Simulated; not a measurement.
The parent structure is Cu in the fcc (Cu type) structure (space group Fm-3m, No. 225; a = 3.630 Å; relaxed with 0.1 eV smearing). Axes: x, y, z lie along the cube axes.

Structures relaxed with PBE (PAW; 420 eV plane waves; no spin-orbit coupling).

Base:

Simulated powder pattern, Co Kα, λ = 1.79026 Å (kinematic, ideal powder, no thermal factors, no anomalous dispersion; the 14 strongest lines at most, above 2 %, up to 2θ = 90°):

```tsv
2θ (°)	I/Imax (%)	hkl
50.57	100	(111)
59.10	46	(200)
88.45	29	(220)
```

After one change:

Simulated powder pattern, Co Kα, λ = 1.79026 Å (kinematic, ideal powder, no thermal factors, no anomalous dispersion; the 14 strongest lines at most, above 2 %, up to 2θ = 90°):

```json
[
 {"2θ (°)": "49.97", "I/Imax (%)": "100"},
 {"2θ (°)": "51.20", "I/Imax (%)": "93"},
 {"2θ (°)": "59.10", "I/Imax (%)": "30"},
 {"2θ (°)": "59.13", "I/Imax (%)": "60"},
 {"2θ (°)": "86.59", "I/Imax (%)": "9.9"},
 {"2θ (°)": "88.48", "I/Imax (%)": "38"}
]
```

Task: Which change produced these results?
(A) tensor shear ε_xy = +1.71 %
(B) tensor shear ε_xy = +0.29 %
(C) tensor shear ε_xy = +0.57 %
(D) tensor shear ε_xy = +2.00 %

Result: A, tensor shear ε_xy = +1.71 %. Its volume per atom is 11.95 Å³ against 11.96 Å³, and its space group is Immm (No. 71).

The cells carry an imposed strain or load. Stability against distortions was not tested. The final runs are not spin-polarised.
